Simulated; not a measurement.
Consider a 16-atom cell of (Ga,Si)(P,Si) started in the zinc blende structure, site fractions Ga 0.875, Si 0.125, P 0.875, Si 0.125, short-range order -0.14 among the nearest mixed sites (0 is random, a negative value favours unlike neighbours), space group R3m at the end, an ordered arrangement that its symmetry holds. Its start:

```
CELL_PARAMETERS angstrom
      0.00000     5.50111     5.50111
      5.50273    -0.00163     5.50273
      5.50111     5.50111     0.00000
ATOMIC_POSITIONS crystal
  Ga 0.00096 0.99923 0.99884
  Ga 0.00096 0.99923 0.50096
  Ga 0.00283 0.50006 0.99855
  Ga 0.00002 0.49994 0.50002
  Si 0.49818 0.00547 0.99818
  Ga 0.49884 0.99923 0.50096
  Ga 0.49855 0.50006 0.99855
  Ga 0.49855 0.50007 0.50283
  P  0.13913 0.12016 0.12036
  P  0.12495 0.12514 0.62495
  P  0.12503 0.62492 0.12501
  P  0.12503 0.62492 0.62503
  P  0.62036 0.12016 0.12036
  P  0.62036 0.12016 0.63913
  Si 0.62123 0.63631 0.12123
  P  0.62501 0.62492 0.62503
```

The mixing enthalpy is taken against the end members in the zinc blende type, relaxed in the same cell and mesh.

Methods: PBE (plane waves to 420 eV, PAW); HSE06 (plane waves to 420 eV, PAW). Geometries and values that name no level are of the first. Spin–orbit coupling is left out; PBE gaps are too small against experiment. Its k-point mesh 4×4×4, Fermi–Dirac width 0.01 eV. HSE06 ran on meshes of its own (3×3×3); its edges and gaps are taken over the mesh and over extra points off it, mostly where PBE has its edges.

```json
[
 {"end member": "GaP", "weight": "0.875", "volume per atom (Å³)": "20.88", "PBE gap (eV)": "1.57"},
 {"end member": "Si", "weight": "0.125", "volume per atom (Å³)": "20.46", "PBE gap (eV)": "0.61"}
]
```

Problem. Predict the alloy's volume, bond lengths, mixing enthalpy and gap.

Solution. 
```
Property                                                                                                Value
----------------------------------------------------------  -------------------------------------------------
volume per atom                                                                                      20.84 Å³
Ga–P bonds (within 1.22 times the sum of covalent radii)         2.393 Å on average, from 2.363 to 2.438 (25)
Ga–Si bonds (within 1.22 times the sum of covalent radii)         2.372 Å on average, from 2.372 to 2.372 (3)
P–Si bonds (within 1.22 times the sum of covalent radii)          2.332 Å on average, from 2.332 to 2.332 (3)
Si–Si bonds (within 1.22 times the sum of covalent radii)         2.343 Å on average, from 2.343 to 2.343 (1)
mixing enthalpy per site of the first mixed sublattice                                                 82 meV
departure of the mean lattice parameter from Vegard's line  under 0.15 %, inside the noise of the relaxations
PBE gap over the mesh and listed points off it                                                        0.65 eV
HSE06 gap (3×3×3 mesh)                                                                                1.34 eV
```
